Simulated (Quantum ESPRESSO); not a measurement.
Quantum ESPRESSO run on C (P-1, 2 atoms in the cell): self-consistent single point.

Method of the run: vdW-DF-cx, SSSP 1.1.2 efficiency (PBE) pseudopotentials (plane waves; Quantum ESPRESSO).

```yaml
crystal:
  lattice:
    - [2.18163, 0.00000, 0.00000]
    - [-1.09082, 1.88935, 0.00000]
    - [0.00000, 0.00000, 3.54209]
  atoms:
    - { symbol: C, position: [0.34188, 0.67541, 0.24679] }
    - { symbol: C, position: [0.65812, 0.32459, 0.75321] }
```

Reference input (self-consistent single point, DFT, PBE, plane waves, SSSP 1.1.2 efficiency (PBE) pseudopotentials): ecutwfc = 45 Ry; ecutrho = 360 Ry; occupations = smearing; smearing = methfessel-paxton; degauss = 0.0036749 Ry; potentials = {C: C.pbe-n-kjpaw_psl.1.0.0.UPF}; K_POINTS = automatic 12 12 6 0 0 0; conv_thr = 1e-10 Ry; mixing_beta = 0.5. This run's input differs from it in these lines:

```diff
@@ -17,2 +17,3 @@
    degauss = 0.0036749,
+   input_dft = 'vdw-df-cx',
 /
```

The program printed (abridged):

```
     Self-consistent Calculation

     iteration #  1     ecut=    45.00 Ry     beta= 0.50

     Threshold (ethr) on eigenvalues was too large:
     Diagonalizing with lowered threshold

     total energy              =     -35.99975407 Ry
     estimated scf accuracy    <       0.00194844 Ry

     iteration #  2     ecut=    45.00 Ry     beta= 0.50

     total energy              =     -35.99979393 Ry
     estimated scf accuracy    <       0.00032688 Ry

     iteration #  3     ecut=    45.00 Ry     beta= 0.50

     total energy              =     -35.99983548 Ry
     estimated scf accuracy    <       0.00000685 Ry

   [... 2 blocks of this kind left out ...]

     iteration #  6     ecut=    45.00 Ry     beta= 0.50

     total energy              =     -35.99983663 Ry
     estimated scf accuracy    <          3.1E-09 Ry

     iteration #  7     ecut=    45.00 Ry     beta= 0.50
     End of self-consistent calculation

     Number of k-points >= 100: set verbosity='high' to print the bands.

     the Fermi energy is    10.1425 ev

!    total energy              =     -35.99983663 Ry
     estimated scf accuracy    <          5.3E-11 Ry
     smearing contrib. (-TS)   =      -0.00000657 Ry
     internal energy E=F+TS    =     -35.99983006 Ry

     convergence has been achieved in   7 iterations

     Forces acting on atoms (cartesian axes, Ry/au):

     atom    1 type  1   force =     0.00244036    0.00622931   -0.00914315
     atom    2 type  1   force =    -0.00244036   -0.00622931    0.00914315

     Total force =     0.016022     Total SCF correction =     0.000016

          total   stress  (Ry/bohr**3)                   (kbar)     P=      -80.14
  -0.00040938   0.00000368   0.00000899          -60.22        0.54        1.32
   0.00000368  -0.00041967   0.00000073            0.54      -61.74        0.11
   0.00000899   0.00000073  -0.00080536            1.32        0.11     -118.47

   JOB DONE.
```

The run converged in 7 iterations. Against the reference run the pressure goes from -7.23 to -8.01 GPa and the largest force goes from 0.306 to 0.291 eV/Å.

The starting cell was generated: these elements placed on a structure prototype, without a prior relaxation; it need not be a known phase or ordering of this composition. Its atoms were displaced at random from the sites of space group no. 194. With a pressure of about -8 GPa the cell is away from its equilibrium volume at this level.

Cost on one core of a shared machine: roughly 2 min.
